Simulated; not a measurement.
Functionals compared on CH3 on the 1x1 (110) surface of bcc Mo, one in a 2x2 cell, started at the site 'bridge Mo-Mo (span 2.7 Å)', in the program (plane waves, PAW). The structure was relaxed with PBE; the other rows are single points on it, each with its references at the same level. Cutoff 420 eV (500 eV for r2SCAN).

Model: 20-atom slab, 6.5 Å thick at the start under the adsorbate (thin: gaps and levels are the slab's own), 6x6x1 mesh, Fermi-Dirac 0.1 eV, dipole correction, 8 atoms held, the rest relaxed; no symmetry held; no spin, no spin-orbit, no U, no dispersion correction. At the end it is bonded to 3 Mo. In PBE it is, or lies within 0.03 eV of, the lowest of the starts that converged. These notes are the PBE run's. Adsorption energies are against CH4(g) − ½ H2(g). A negative adsorption energy means that the adsorbate is more stable on the surface than in its reference.

| functional | adsorption energy (eV) | work function of the top face (eV) | change of the work function (eV) | rough cost of the single point |
|---|---|---|---|---|
| PBE | 0.03 | 3.68 | -0.91 | – |
| RPBE | (withheld) | (withheld) | (withheld) | roughly 2.8 core-minutes |
| r2SCAN | -0.12 | 3.68 | -0.96 | about 6 core-minutes (a rough figure) |

### Question
Some entries are withheld; supply them.

### Answer

- RPBE, adsorption energy (eV): 0.31
- RPBE, work function of the top face (eV): 3.57
- RPBE, change of the work function (eV): -0.87

The program is an electronic-structure code.
